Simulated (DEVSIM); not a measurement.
Structure: Au/Ta2O5/SiO2/p-Si capacitor, at 300 K.

```
layer (left to right)  material  thickness (nm)  Na (cm⁻³)
---------------------  --------  --------------  ---------
1                         Ta2O5            2.80          -
2                          SiO2           0.970          -
3                            Si            9100       4e15
```

Metal gate on the left, work function 5.1 eV. Fixed charge at the semiconductor interface 2.3e12 cm⁻² (in units of +e); no interface traps.

Constants are typed, rounded textbook-type inputs, not results; the design itself was drawn at random and stands for no fabricated device. Values at 300 K.

| parameter | Ta2O5 | SiO2 | Si |
|---|---|---|---|
| gap (eV) | 4.4 | 9 | 1.124 |
| affinity (eV) | 3.3 | 0.9 | 4.05 |
| permittivity | 24 | 3.9 | 11.7 |
| Nc (cm⁻³) | - | - | 2.86e19 |
| Nv (cm⁻³) | - | - | 3.1e19 |

Simulated with DEVSIM: 1D Poisson equation in equilibrium, Boltzmann statistics, complete ionisation; no quantum confinement or tunnelling. Metal contacts follow the ideal Schottky-Mott rule: no Fermi-level pinning, no interface dipoles.

Q: Tabulate band edges, carrier densities and field at 0.6 V on the gate.

A: Energies count from the Fermi level of the right contact; mesh points crowd at the junctions.

```csv
x (μm),Ec (eV),Ev (eV),n (cm⁻³),p (cm⁻³),field (V/cm)
0.000,1.200,-3.200,< 1e2,< 1e2,-160000
0.001107,1.182,-3.218,< 1e2,< 1e2,-160000
0.002249,1.164,-3.236,< 1e2,< 1e2,-160000
0.003144,3.521,-5.479,< 1e2,< 1e2,-990000
0.004131,0.310,-0.814,1.8e14,660000,26000
0.006283,0.316,-0.808,1.4e14,820000,26000
0.01148,0.329,-0.795,8.5e13,1400000,26000
0.03068,0.378,-0.746,1.3e13,8900000,25000
0.07036,0.470,-0.654,3.6e11,3.2e8,22000
0.1661,0.654,-0.470,2.9e8,3.9e11,16000
0.3842,0.864,-0.260,87000,1.3e15,3700
1.252,0.892,-0.232,29000,4.0e15,≈ 0
3.019,0.892,-0.232,29000,4.0e15,≈ 0
6.176,0.892,-0.232,29000,4.0e15,≈ 0
8.180,0.892,-0.232,29000,4.0e15,≈ 0
8.722,0.892,-0.232,29000,4.0e15,≈ 0
8.946,0.892,-0.232,29000,4.0e15,≈ 0
9.037,0.892,-0.232,29000,4.0e15,≈ 0
9.084,0.892,-0.232,29000,4.0e15,≈ 0
9.096,0.892,-0.232,29000,4.0e15,≈ 0
9.101,0.892,-0.232,29000,4.0e15,≈ 0
9.104,0.892,-0.232,29000,4.0e15,≈ 0
```
